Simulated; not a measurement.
rocksalt SrO (Fm-3m) under biaxial stress in the (111) plane

Cell and atoms are relaxed with PBEsol to each stress (compression positive); bands and masses by PBE, rigid bands (plane waves, PAW, scalar-relativistic). Strains are changes of length against the unloaded cell.

```cif
data_OSr
_chemical_formula_sum 'Sr1 O1'
_space_group_name_H-M_alt 'P 1'
_space_group_IT_number 1
_cell_length_a 3.62210
_cell_length_b 3.62210
_cell_length_c 3.62210
_cell_angle_alpha 60.000
_cell_angle_beta 60.000
_cell_angle_gamma 60.000
loop_
_space_group_symop_operation_xyz
  'x, y, z'
loop_
_atom_site_label
_atom_site_type_symbol
_atom_site_fract_x
_atom_site_fract_y
_atom_site_fract_z
_atom_site_occupancy
Sr1 Sr 0.00000 0.00000 0.00000 1
O1 O 0.50000 0.50000 0.50000 1
```

```json
[
 {"stress (GPa)": "-7.20", "strain [111] (%)": "-3.15", "strain [1−10] (%)": "4.48", "gap (eV)": "3.197", "mean mₑ*": "0.54"},
 {"stress (GPa)": "-3.60", "strain [111] (%)": "-1.44", "strain [1−10] (%)": "2.07", "gap (eV)": "3.264", "mean mₑ*": "0.53"},
 {"stress (GPa)": "-1.80", "strain [111] (%)": "-0.69", "strain [1−10] (%)": "1.00", "gap (eV)": "3.289", "mean mₑ*": "0.52"},
 {"stress (GPa)": "0", "strain [111] (%)": "0", "strain [1−10] (%)": "0", "gap (eV)": "3.308", "mean mₑ*": "0.52"},
 {"stress (GPa)": "1.80", "strain [111] (%)": "0.65", "strain [1−10] (%)": "-0.95", "gap (eV)": "3.289", "mean mₑ*": "0.51"},
 {"stress (GPa)": "3.60", "strain [111] (%)": "1.26", "strain [1−10] (%)": "-1.84", "gap (eV)": "3.264", "mean mₑ*": "0.51"},
 {"stress (GPa)": "5.40", "strain [111] (%)": "1.84", "strain [1−10] (%)": "-2.70", "gap (eV)": "3.237", "mean mₑ*": "0.51"}
]
```

[111] is the normal of the loaded plane; [11−2] strains as [1−10]. Masses are conductivity masses at 300 K in electron masses, harmonic means over x, y and z.

### Question
From the two loads next to zero, find the biaxial modulus and the ratio of out-of-plane to in-plane strain.

### Answer
Between -1.80 and 1.80 GPa the strain along [1−10] changes by -1.95 % and that along [111] by 1.34 %. The modulus is 3.60/0.0195 = 185 GPa and the ratio of the strains -0.69 (PBEsol, atoms relaxed).

### Question
Is the response still linear at the largest tension?

### Answer
The modulus predicts 3.90 % at -7.20 GPa; the table has 4.48 %, so the crystal is softer there.

### Question
How fast does the gap move on either side of zero load?

### Answer
Under tension, (3.264 − 3.308) eV over -3.60 GPa = 12 meV/GPa, or about -2.1 eV per unit strain; under compression, (3.264 − 3.308) eV over 3.60 GPa = -12 meV/GPa, or about 2.4 eV per unit strain. The two slopes part by 24 meV/GPa; gaps are resolved to about 0.01 eV, which allows 6 meV/GPa, so they differ, even in sign: the gap has a turning point near zero load.

Masses are those of dilute carriers in rigid bands with one relaxation time, without polarons. Third decimals of gaps are kept for the arithmetic. Spin-orbit coupling is left out; it splits the top of the valence band and so changes the gap and its response. Every relaxation keeps the rocksalt phase (space group R-3m under this load), so a transition, a distortion that breaks the symmetry or fracture can't show.
